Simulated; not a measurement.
Point defects in Mg

Take a 16-atom supercell of Mg in the hcp (Mg type) structure (space group P6_3/mmc, No. 194; a = 3.186 Å, c = 5.224 Å) at its relaxed geometry as the base.

One neutral defect a cell, atoms relaxed at fixed cell.

Level of theory: PBE, no spin-orbit coupling.

```json
[
 {"change": "perfect supercell", "pressure": "0.0 GPa", "largest displacement of a host atom from its site in the perfect cell": "–"},
 {"change": "Si on a Mg site, symmetric start", "pressure": "-1.3 GPa", "largest displacement of a host atom from its site in the perfect cell": "0.07 Å"},
 {"change": "Al on a Mg site, symmetric start", "pressure": "-0.8 GPa", "largest displacement of a host atom from its site in the perfect cell": "0.04 Å"},
 {"change": "Mg vacancy, symmetric start", "pressure": "-0.6 GPa", "largest displacement of a host atom from its site in the perfect cell": "0.02 Å"},
 {"change": "Sc on a Mg site", "pressure": "0.2 GPa", "largest displacement of a host atom from its site in the perfect cell": "0.03 Å"},
 {"change": "Mg interstitial (started 1.92 Å from the nearest host atom), symmetric start", "pressure": "3.9 GPa", "largest displacement of a host atom from its site in the perfect cell": "0.86 Å"}
]
```

In so small a cell the defect repeats every few ångströms: this is an ordered compound, not a dilute defect. Defects with a symmetric start kept the site's symmetry and may sit on a saddle; the others started slightly shaken. All final runs are without spin polarisation.
